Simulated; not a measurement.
AlP: P vacancy, symmetric start

Base system: an 8-atom supercell of AlP in the zinc blende structure (space group F-43m, No. 216; a = 5.479 Å) at its relaxed geometry.

Modification: a neutral P vacancy, symmetric start, atoms relaxed at fixed cell.

Level of theory: plane-wave PAW DFT at the r2SCAN level (unnamed code 500 eV), scalar-relativistic without spin-orbit coupling. Γ-centred 5×5×5 mesh, Fermi–Dirac width 0.01 eV.

The pressure goes from zero to -4.0 GPa and the energy gained by relaxation amounts to 0.05 eV. The largest displacement of a host atom from its site in the perfect cell is 0.06 Å and the mean distance from the defect site to its nearest host atoms decreases by 0.06 Å to 2.31 Å.

Final structure:

```
Al4P3
1.0
   -5.47862     0.00000     0.00000
    0.00000     0.00000     5.47862
    0.00000     5.47862     0.00000
P Al
3 4
Direct
  0.25000   0.25000   0.75000
  0.25000   0.75000   0.25000
  0.75000   0.75000   0.75000
  0.99385   0.00615   0.00615
  0.50615   0.00615   0.49385
  0.50615   0.49385   0.00615
  0.99385   0.49385   0.49385
```

The magnetic state is the one reached from the starting moments; the real material's order can differ, and small cells can't hold many antiferromagnetic ones. In so small a cell the defect repeats every few ångströms: this is an ordered compound, not a dilute defect. The mesh was chosen for an insulator and is coarse for the gapless case. The defect started on the symmetric site and kept its symmetry, so it may sit on a saddle. Starting moments died away, wholly or in part, for P vacancy; another magnetic solution may exist. The defect cell is spin-polarised and ends with 0.2 μB, a fractional moment that hangs on the mesh and smearing.
